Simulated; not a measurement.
## Several settings converged on the (001) slab of In (cut from a parent of space group no. 139; 4 atoms in the cell)

```
In
1.0
    3.25975     0.00000     0.00000
    0.00000     3.25975     0.00000
    0.00000     0.00000    21.44731
In
4
Direct
  0.00000   0.00000   0.44213
  0.50000   0.50000   0.32638
  0.00000   0.00000   0.67362
  0.50000   0.50000   0.55787
```

Base method: PBE (plane waves, PAW).

Base settings: basis.ecutwfc = 420 eV; kpoints.mp_grid.grid = 9 9 1; hamiltonian.xc = pbe; hamiltonian.pseudopotentials = {kind: paw} (the program's default PAW files); scf.occupations.method = fermi_dirac; scf.occupations.width = 0.1 eV.

The count of work is k-points × plane waves × bands × iterations; it is no time. Core times come from one kind of shared machine, to one figure; runs under 30 s give none.

**The vacuum**

The mesh stays at the base's, so the ladder's end is converged at best in this setting alone.

Only quantities that move along the ladder and can be compared are tabulated.

```csv
vacuum between outermost atoms (Å),free energy less the last step's (meV/atom),largest difference of a force vector from the last step's (eV/Å),count of work / last
3.0,-54.12,0.210,0.28
4.0,-45.72,0.227,0.30
5.0,-22.84,0.118,0.33
6.0,-9.95,0.047,0.36
7.0,-4.10,0.019,0.39
8.0,-1.58,0.007,0.41
10.0,-0.19,0.001,0.47
12.0,-0.02,0.000,0.52
14.0,0.00,0.000,0.57
17.0,0.00,0.000,0.66
20.0,0.00,0.000,0.74
25.0,0.01,0.000,0.87
30.0,0.00,0.000,1.0
```

Smallest vacuum between outermost atoms (Å) that holds the forces within 0.01 eV/Å of the last step, with all finer ones: 8.0, at 0.41 of the last step's count of work; the step before is off by 0.019 eV/Å.

Smallest vacuum between outermost atoms (Å) that holds the free energy within 0.5 meV/atom of the last step, with all finer ones: 10.0; the step before is off by 1.6 meV/atom.

**The plane-wave cutoff**

The mesh stays at the base's, so the ladder's end is converged at best in this setting alone.

Only quantities that move along the ladder and can be compared are tabulated.

| basis.ecutwfc | free energy less the last step's (meV/atom) | largest difference of a force vector from the last step's (eV/Å) | count of work / last |
|---|---|---|---|
| 210 eV | 5334.20 | 0.077 | 0.14 |
| 250 eV | 926.45 | 0.073 | 0.16 |
| 295 eV | 93.43 | 0.013 | 0.21 |
| 355 eV | 2.77 | 0.001 | 0.27 |
| 420 eV | 1.38 | 0.000 | 0.36 |
| 505 eV | 0.20 | 0.000 | 0.46 |
| 630 eV | 0.07 | 0.000 | 0.65 |
| 840 eV | 0.00 | 0.000 | 1.0 |

Coarsest basis.ecutwfc that holds the forces within 0.02 eV/Å of the last step, with all finer ones: 295 eV, at 0.21 of the last step's count of work; the step before is off by 0.073 eV/Å.

Coarsest basis.ecutwfc that holds the free energy within 5 meV/atom of the last step, with all finer ones: 355 eV, at 0.27 of the last step's count of work; the step before is off by 93 meV/atom.

**The depth of the relaxed slab**

On a (001) slab of In (cut from a parent of space group no. 139; 2 atoms in the cell), and deeper slabs.

In this ladder: relax = atoms; relax.f_tol = 0.02 eV/Å.

Surface energy = (E_slab − N e_bulk)/2A, with e_bulk from the bulk crystal on its finest mesh (1639 k-points); errors per atom of slab and bulk, whose meshes differ, grow with N.

The mesh stays at the base's, so the ladder's end is converged at best in this setting alone.

Only quantities that move along the ladder and can be compared are tabulated.

| atoms | surface energy (J/m²) | relaxation steps | core time / last (rough) |
|---|---|---|---|
| 2 | 0.345 | 3 | – |
| 6 | 0.286 | 4 | 0.2 |
| 8 | 0.254 | 4 | 0.4 |
| 10 | 0.257 | 6 | 1 |

Smallest size that holds the surface energy within 0.01 J/m² of the last step, with all finer ones: 8, at about 0.4 of the last step's time; the step before is off by 0.029 J/m².

On the base run: the starting cell has typed, rounded lattice constants, without a prior relaxation at this level. The slab is cut from that crystal, and its faces are unrelaxed. Its lattice was rescaled by up to half a per cent.

Keys are those of the program.
